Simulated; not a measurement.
A periodic model of amorphous Al$_{40}$La$_{4}$Ni$_{6}$:

```xyz
50
Lattice="9.6352 0.0000 0.0000 0.0000 9.6352 0.0000 0.0000 0.0000 9.6352" Properties=species:S:1:pos:R:3 pbc="T T T"
Al     1.3637     3.2920     1.9863
Al     6.3511     6.2968     4.6606
Al     7.7527     6.9285     2.3883
Al     0.6180     7.9411     0.0965
Al     1.4266     5.9772     5.6029
Al     6.1321     8.5247     6.1850
Al     7.8058     2.7203     6.5647
Al     2.7656     0.5274     0.6009
Al     6.4462     3.7572     3.4322
Al     5.4797     6.1831     7.9260
Al     3.0866     7.2993     1.1191
Al     0.5862     0.1440     2.2167
Al     3.0429     2.8842     6.2353
Al     8.3792     4.1502     1.5331
Al     0.7107     1.3510     5.9190
Al     3.6533     0.1885     5.7743
Al     0.6472     4.8201     9.4422
Al     7.9911     9.3942     3.6260
Al     2.7861     3.0738     8.9505
Al     2.7905     1.7008     3.6307
Al     6.0776     1.4534     4.9411
Al     6.8971     3.8772     8.8846
Al     7.9837     6.2654     9.3685
Al     8.1484     8.6064     8.0607
Al     5.9107     8.0348     0.1244
Al     8.9081     2.2481     3.7376
Al     8.9324     4.9889     4.1125
Al     1.2815     8.6140     7.0525
Al     2.6879     6.0039     8.1992
Al     5.4284     4.0783     6.1682
Al     8.9178     7.6750     5.4441
Al     3.7315     8.4764     8.2051
Al     7.8337     5.4932     6.7400
Al     0.9248     6.0799     2.1878
Al     0.4727     3.9709     6.9724
Al     7.0645     1.6043     1.7229
Al     1.9872     8.0983     3.9555
Al     5.3799     5.5082     1.0316
Al     4.4339     2.8107     1.5206
Al     3.9111     7.0715     5.8074
La     3.5652     5.0335     3.6294
La     4.9876     8.9200     2.9728
La     9.4583     1.6746     9.1202
La     5.5580     1.2519     8.3766
Ni     0.1952     6.5482     7.6562
Ni     7.9712     8.9698     1.0403
Ni     2.9065     4.8700     0.8285
Ni     2.4907     0.9604     7.7691
Ni     1.2213     3.4449     4.6149
Ni     8.0867     0.3434     6.0384
```

Calculation: PBE, scalar-relativistic without spin-orbit coupling (plane waves to 420 eV, PAW).

It comes from a melt-quench run on a machine-learned potential (CHGNet), relaxed afterwards by DFT. The hot cell started wider than the set density and was brought back towards it in steps. It is the lowest in DFT energy of 2 quenches. It is a model cell: composition and starting density were chosen by hand, and all elements were melted together. No dispersion term was used. Its density started from a set value of 3.74 and ended at 3.69 g/cm³. Cooling (nominally 170 K/ps over its main leg) ran many orders faster than in experiment, which tends to leave more defects and strain. A cell of this size samples the disorder only roughly. The volume was free in the relaxation, at fixed shape. Stress components on the final sampling reach 2.1 GPa. On a 2×2×2 Γ-centred mesh force components of up to 0.28 eV/Å stay, since the relaxation ran on one k-point at (1/4, 1/4, 1/4).

Bonds are counted up to Al-Al 3.00 Å, Al-La 3.61 Å, Al-Ni 2.86 Å, La-La 4.55 Å, La-Ni 3.64 Å, Ni-Ni 2.73 Å. The Al-Al limit cuts through the first neighbour shell, so the coordination of Al and the mean Al-Al length and its spread depend on it and come out lower than for the full shell.

Problem. Give the coordination numbers, mean bond lengths and angles.

Solution. 
- Mean coordination of Al: 8.93 (1 with 6, 3 with 7, 7 with 8, 18 with 9, 9 with 10, 2 with 11)
- Mean coordination of La: 16.00 (1 with 15, 2 with 16, 1 with 17)
- Mean coordination of Ni: 9.17 (5 with 9, 1 with 10)
- Mean Al-Al bond: 2.804 Å (spread 0.091 Å, 129 counted)
- Mean Al-La bond: 3.297 Å (spread 0.142 Å, 52 counted)
- Mean Al-Ni bond: 2.532 Å (spread 0.089 Å, 47 counted)
- Mean La-Ni bond: 3.252 Å (spread 0.269 Å, 8 counted)
- Bond angle at Al: mean 97.4°, spread 33.4°
- Bond angle at La: mean 94.7°, spread 35.3°
- Bond angle at Ni: mean 98.5°, spread 31.7°
